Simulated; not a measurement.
Results of PBE0 (PAW) for cubic perovskite CsHgBr₃ (idealised or unconfirmed structure).

Run with plane-wave cutoff 460 eV, 6×6×6 k mesh, Fermi–Dirac smearing 0.05 eV, scalar-relativistic PAW data made under PBE.

A third-order Birch–Murnaghan fit to the energies gives V0 = 35.346 Å³/atom, B0 = 26.8 GPa, B′ = 5.2.

```tsv
V (Å³/atom)	P (GPa)
33.484	…
34.366	…
35.247	0.075
35.825	…
37.009	-1.096
```

Problem. Estimate the withheld pressures from this fit; the answers are the runs' own values.

Solution. 
- 33.484, P (GPa): 1.668
- 34.366, P (GPa): 0.810
- 35.825, P (GPa): -0.350

The formula P = (3/2) B0 (x^(7/3) − x^(5/3)) [1 + (3/4)(B′ − 4)(x^(2/3) − 1)] with x = V0/V meets the computed pressures within 0.01 GPa when these rounded values are put in.

Note: the relaxation could not lower the start's symmetry, so the cell can be a saddle point above a distorted one.

Spin–orbit coupling is not included; it can shift volumes and moduli of such heavy elements.

The computed numbers hold no vibrational or temperature effects.

The program is a first-principles code.
